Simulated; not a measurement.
## A computed series for ZnS: response to strain

The parent structure is ZnS in the zinc blende structure (space group F-43m, No. 216; a = 5.357 Å). Axes: x, y, z lie along the cube axes.

Strains are applied to the cell and any free atomic positions relax; under biaxial strain the out-of-plane vector relaxes too.

Calculations: unnamed code, PBEsol, PAW, cutoff 420 eV, no SOC.

Notes on the quantities. pressure: mean of the normal stresses, compression positive; energy relative to the base: free energy F.

```json
[
 {"case": "base", "pressure": "-0.01 GPa", "volume per atom": "19.21 Å³", "energy relative to the base": "0 meV/atom"},
 {"case": "biaxial strain −3.00 %, plane normal [001], relaxed out of plane", "pressure": "___", "volume per atom": "___", "energy relative to the base": "___"},
 {"case": "biaxial strain −2.00 %, plane normal [001], relaxed out of plane", "pressure": "1.32 GPa", "volume per atom": "18.89 Å³", "energy relative to the base": "+4.7 meV/atom"},
 {"case": "biaxial strain −1.50 %, plane normal [001], relaxed out of plane", "pressure": "0.98 GPa", "volume per atom": "18.97 Å³", "energy relative to the base": "+2.6 meV/atom"},
 {"case": "biaxial strain −1.00 %, plane normal [001], relaxed out of plane", "pressure": "0.64 GPa", "volume per atom": "19.05 Å³", "energy relative to the base": "+1.1 meV/atom"},
 {"case": "biaxial strain −0.50 %, plane normal [001], relaxed out of plane", "pressure": "0.32 GPa", "volume per atom": "19.13 Å³", "energy relative to the base": "+0.3 meV/atom"},
 {"case": "biaxial strain +1.50 %, plane normal [001], relaxed out of plane", "pressure": "-0.89 GPa", "volume per atom": "19.43 Å³", "energy relative to the base": "+2.5 meV/atom"},
 {"case": "biaxial strain +2.00 %, plane normal [001], relaxed out of plane", "pressure": "-1.17 GPa", "volume per atom": "19.49 Å³", "energy relative to the base": "+4.3 meV/atom"},
 {"case": "biaxial strain +2.50 %, plane normal [001], relaxed out of plane", "pressure": "-1.45 GPa", "volume per atom": "19.56 Å³", "energy relative to the base": "+6.7 meV/atom"},
 {"case": "biaxial strain +3.00 %, plane normal [001], relaxed out of plane", "pressure": "-1.71 GPa", "volume per atom": "19.62 Å³", "energy relative to the base": "+9.5 meV/atom"}
]
```

Q: Fill in the withheld entries from the trend.

A: 
- biaxial strain −3.00 %, plane normal [001], relaxed out of plane, pressure: 2.05 GPa
- biaxial strain −3.00 %, plane normal [001], relaxed out of plane, volume per atom: 18.72 Å³
- biaxial strain −3.00 %, plane normal [001], relaxed out of plane, energy relative to the base: +11 meV/atom

No phonon test of stability was made.
